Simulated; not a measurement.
# Convergence series on CdI2 (P-3m1, 9 atoms in the cell)

```xyz
9
Lattice="4.3174 0.0000 0.0000 -2.1587 3.7390 0.0000 0.0000 0.0000 21.9932" Properties=species:S:1:pos:R:3 pbc="T T T"
Cd     2.1587     1.2463     7.3264
Cd     0.0000     2.4927    14.6668
Cd     0.0000     0.0000     0.0000
I      0.0000     2.4927     1.7346
I      2.1587     1.2463    20.2586
I      0.0000     2.4927     9.0546
I      2.1587     1.2463    12.9386
I      0.0000     0.0000     5.5951
I      0.0000     0.0000    16.3981
```

Method of the run: PBE0, PAW files made with PBE (plane waves).

The starting cell comes from a database of computed structures (which also holds hypothetical and non-ambient phases and stackings), without a prior relaxation at this level. Its lattice was rescaled by a random factor within 2.5 % of one. Spin-orbit coupling is off. The program's pressure includes its estimate of the finite-basis (Pulay) stress. Another mesh or the band path of this cell gives a smaller gap, so this value is not converged in the mesh.

Held fixed: basis.ecutwfc = 420 eV; hamiltonian.xc = pbe0; hamiltonian.pseudopotentials = {kind: paw} (the program's default PAW files); scf.occupations.method = gaussian; scf.occupations.width = 0.01 eV.

ΔF is the free energy per atom less that of the last row (6 6 1).

The series runs over kpoints.mp_grid.grid = 2 2 1; 3 3 1; 5 5 1; 6 6 1.

From which setting on does the pressure stay within 0.2 GPa of the last one?

From kpoints.mp_grid.grid = 5 5 1 on; the one before it is off by 0.42 GPa. Only the last setting checks this, so the series should go further.

From which setting on does the energy stay within 2 meV/atom of the last one?

From kpoints.mp_grid.grid = 5 5 1 on; the one before it is off by 34 meV/atom. Only the last setting checks this, so the series should go further.

| kpoints.mp_grid.grid | ΔF (meV/atom) | pressure (GPa) | largest force (eV/Å) | gap on the mesh (eV) | k-points | iterations |
|---|---|---|---|---|---|---|
| 2 2 1 | 254.3 | 1.54 | 0.215 | 4.022 | 2 | 22 |
| 3 3 1 | 34.3 | -0.32 | 0.231 | 4.146 | 3 | 22 |
| 5 5 1 | 0.84 | -0.72 | 0.229 | 4.088 | 5 | 22 |
| 6 6 1 | 0.00 | -0.74 | 0.229 | 3.925 | 7 | 23 |

The gap is read on the k-point mesh of the run and can differ from the gap over the whole zone at this level.

Keys are those of the program.
